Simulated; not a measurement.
```yaml
crystal:
  lattice:
    - [1.70137, -1.70137, -5.78411]
    - [-6.80325, 0.00068, 0.00045]
    - [-0.00068, 6.80325, 0.00045]
  atoms:
    - { symbol: Ta, position: [0.00090, 0.24395, 0.75061] }
    - { symbol: Ta, position: [0.99948, 0.75583, 0.75053] }
    - { symbol: Ta, position: [0.99948, 0.25583, 0.25053] }
    - { symbol: Ta, position: [0.00090, 0.74395, 0.25061] }
    - { symbol: Ta, position: [0.49948, 0.12553, 0.88083] }
    - { symbol: Ta, position: [0.50090, 0.62561, 0.86895] }
    - { symbol: Ta, position: [0.50090, 0.12561, 0.36895] }
    - { symbol: Ta, position: [0.49948, 0.62553, 0.38083] }
    - { symbol: As, position: [0.16805, 0.04184, 0.53925] }
    - { symbol: P, position: [0.16356, 0.54087, 0.54311] }
    - { symbol: P, position: [0.16356, 0.04087, 0.04311] }
    - { symbol: As, position: [0.16805, 0.54184, 0.03925] }
    - { symbol: P, position: [0.66356, 0.41811, 0.16587] }
    - { symbol: As, position: [0.66805, 0.91425, 0.16684] }
    - { symbol: As, position: [0.66805, 0.41425, 0.66684] }
    - { symbol: P, position: [0.66356, 0.91811, 0.66587] }
```

The mixing enthalpy is taken against the end members in the NbAs type (the form in which both TaAs and TaP crystallise), relaxed in the same cell and mesh.

Method: PBE (plane waves to 420 eV, PAW). Spin–orbit coupling is left out; the runs are not spin-polarised. Its k-point mesh 5×5×5, Fermi–Dirac width 0.05 eV.

Q: Give the composition and order of this alloy cell, and its volume, bond lengths and mixing enthalpy.

A: A 16-atom cell of Ta(As,P) started in the NbAs type structure, site fractions As 0.500, P 0.500, short-range order -0.50 in the first shell of the mixed sites (0 is random, a negative value favours unlike neighbours), space group Pc at the end.
- volume per atom = 16.73 Å³
- P–Ta bonds = 2.576 Å on average, from 2.551 to 2.606 (24)
- As–Ta bonds = 2.594 Å on average, from 2.580 to 2.608 (24)
- mixing enthalpy per site of the mixed sublattice = 39 meV
- departure of the mean lattice parameter from Vegard's line = under 0.15 %, inside the noise of the relaxations
